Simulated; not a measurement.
Cl on the 1x1 (001) surface of tetragonal WSi2 (cut with top plane Si), one in a 2x2 cell, energies for each (41.7 Å²). Energies are against ½ Cl2(g), without zero-point or thermal terms; each row is named by its start.

Method: PBE (plane waves to 420 eV, PAW).

Question: Which site binds most strongly?
A) over W at depth 1.3 Å
B) bridge Si-Si (span 3.2 Å)
C) top Si

Answer: C, top Si. Adsorption energies: top Si -2.19 eV; over W at depth 1.3 Å -1.58 eV; bridge Si-Si (span 3.2 Å) -1.45 eV.
